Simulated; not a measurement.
The starting structures come from a database of crystals and need not be the phases stable at ambient conditions.

# Evanescent states of MgSnO₃ (R-3, not sure to be the ambient phase, 10 atoms a cell, 11.3 Å³ an atom) along the normal of (110)

These are PBEsol (plane waves, PAW) values and carry that method's errors.

The gap is the functional's own, uncorrected, and κ follows it; spin-orbit coupling is left out.

Energies count from the valence-band top; κ is the least over a 6×4 mesh across the current.

| E (eV) | κ (1/Å) | where |
|---|---|---|
| 0.07 | 0.146 | off Γ |
| 0.21 | 0.211 | Γ |
| 0.35 | 0.217 | Γ |
| 0.49 | 0.225 | Γ |
| 0.63 | 0.232 | Γ |
| 0.77 | ___ | Γ |
| 0.91 | ___ | Γ |
| 1.05 | ___ | Γ |
| 1.19 | ___ | Γ |
| 1.33 | ___ | Γ |
| 1.47 | ___ | Γ |
| 1.61 | ___ | Γ |
| 1.75 | ___ | Γ |
| 1.89 | ___ | Γ |
| 2.03 | ___ | Γ |
| 2.17 | 0.190 | Γ |
| 2.31 | 0.171 | Γ |
| 2.45 | 0.147 | Γ |
| 2.59 | 0.115 | Γ |
| 2.73 | 0.060 | Γ |

**Question.** What belongs in the gaps?

**Answer.** 
- 0.77, κ (1/Å): 0.237
- 0.91, κ (1/Å): 0.241
- 1.05, κ (1/Å): 0.243
- 1.19, κ (1/Å): 0.243
- 1.33, κ (1/Å): 0.241
- 1.47, κ (1/Å): 0.238
- 1.61, κ (1/Å): 0.233
- 1.75, κ (1/Å): 0.226
- 1.89, κ (1/Å): 0.216
- 2.03, κ (1/Å): 0.205
